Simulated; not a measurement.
Base system: TeS2 in the CdI2 type structure (space group P-3m1, No. 164; a = 3.7920 Å, c = 5.7005 Å; a hypothetical phase, not in the database extracts checked; layered, stacked along the Cartesian z axis).

(Cell as relaxed with PBE-D3(BJ).)

Levels (PAW): PBE-D3(BJ) (420 eV, spin-orbit coupling left out); PBEsol-D3(BJ) (420 eV, scalar-relativistic without spin-orbit coupling).

Each level relaxes its own structure.

```
quantity             PBE-D3(BJ)  PBEsol-D3(BJ)
-------------------  ----------  -------------
volume per atom        23.66 Å³            ___
lattice parameter a     3.792 Å            ___
lattice parameter c     5.700 Å            ___
band gap                0.12 eV            ___
```

Q: What does PBEsol-D3(BJ) give?

A: 
- volume per atom, PBEsol-D3(BJ): 22.09 Å³
- lattice parameter a, PBEsol-D3(BJ): 3.743 Å
- lattice parameter c, PBEsol-D3(BJ): 5.462 Å
- band gap, PBEsol-D3(BJ): zero

PBE-D3(BJ)'s volume per atom lies 1.57 Å³ above PBEsol-D3(BJ)'s (7.1 %); PBE-D3(BJ)'s lattice parameter a lies 0.049 Å above PBEsol-D3(BJ)'s (1.3 %); PBE-D3(BJ)'s lattice parameter c lies 0.2388 Å above PBEsol-D3(BJ)'s (4.4 %); they disagree on the band gap. Neither level is exact; PBEsol-D3(BJ) is the comparison here, not a measurement.

Spin-orbit coupling, missing from the scalar runs, can matter with Te. No phonon test of stability was made. The final runs are not spin-polarised. The zero or small gap of TeS2 can change with the level of theory.
